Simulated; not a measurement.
A bare Mo wire along [110], 47 atoms a period, relaxed period 4.386 Å, atoms relaxed at each strain.

```json
[
 {"strain": "-0.015", "energy (meV a period)": "+120.8", "axial force (nN)": "-5.94"},
 {"strain": "+0.015", "energy (meV a period)": "+116.0", "axial force (nN)": "+5.60"}
]
```

Computed with PBE (plane waves to 420 eV, PAW). Mesh 1×1×14. No spin polarisation, so a magnetic state wasn't tested. Periodic along z alone, with about 11 Å of vacuum beside it. An idealised model, cut from the bulk lattice. Only distortions within the start's symmetry and period were free. Values not marked SOC lack spin–orbit coupling. Buckling under compression is shut out by symmetry and the short period. Energies are free energies at a Fermi–Dirac width of 0.05 eV, from the unstrained cell.

Largest distance between nuclei across the axis 13.4 Å.

Problem. Work out the axial stiffness dF/dε in two ways, and what it means for a modulus.

Solution. From the forces: (+5.60 − (-5.94))/0.030 = 385 nN. From the energies: (E₊ + E₋)/(ε² c) = 0.2368 eV/(0.015² × 4.386 Å) = 240.0 eV/Å = 385 nN. The two agree to within 1 %. A modulus needs an area, which is a convention at this size: a disc as wide as the nuclei (13.4 Å) gives 273 GPa, one 2.5 Å wider 194 GPa.
